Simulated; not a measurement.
rock-salt PbS: the defect Pb vacancy + S vacancy (V_Pb+V_S)

Computed with PBE, PAW (plane waves to 420 eV). A supercell of 64 sites (2×2×2 repeats of a cell of 8 atoms) was used; the energies come from a 2×2×2 shifted sampling of its zone. Sites at the start: the Pb site; S 3.00 Å away. Charged cells carry a point-charge image correction with potential alignment at far atoms. Dielectric constants: PBE linear response of the host. Host gap at this level: 0.49 eV. These values are not converged in cell size to better than tenths of an eV.  Spin–orbit coupling is left out, which matters for these heavy elements. Each state is the lowest found from its start.

Formation energies E_f are given with the Fermi level at the valence-band maximum. Chemical conditions: Pb-rich (Δμ(Pb) = 0.00 eV, Δμ(S) = -1.11 eV; only phases computed here count, gases as isolated molecules at 0 K); S-rich (Δμ(Pb) = -1.11 eV, Δμ(S) = 0.00 eV; only phases computed here count, gases as isolated molecules at 0 K). Reference phases: Pb: fcc Pb, S: S8 molecule in a box.

The name describes the start.

Charges with a result: +1, 0, −1. Others weren't obtained, and one of them could lie lower, also by skipping a charge.

```json
[
 {"charge": "+1†", "moment (μB)": "quenched", "largest move off a lattice site (Å)": "0.27", "image correction with alignment (eV)": "-0.40", "E_f, Pb-rich (eV)": "–", "E_f, S-rich (eV)": "–"},
 {"charge": "0†", "moment (μB)": "not spin-polarised", "largest move off a lattice site (Å)": "0.27", "image correction with alignment (eV)": "0.00", "E_f, Pb-rich (eV)": "1.45", "E_f, S-rich (eV)": "1.45"},
 {"charge": "−1†", "moment (μB)": "1.0", "largest move off a lattice site (Å)": "0.28", "image correction with alignment (eV)": "0.41", "E_f, Pb-rich (eV)": "–", "E_f, S-rich (eV)": "–"}
]
```

† Not settled in this cell, so no level is given: charge +1: a level filled in part, carriers not clearly localised, level within 0.1 eV of a band edge or past it; charge 0: carriers not clearly localised; charge −1: carriers not clearly localised, level within 0.1 eV of a band edge or past it.

Starting moments that weren't kept: charge +1 began with 1 μB and ended with 0.0.

Flagged in the runs: a strain field that reaches the edge of the cell.

All states together cost very roughly 2.9 core-hours.
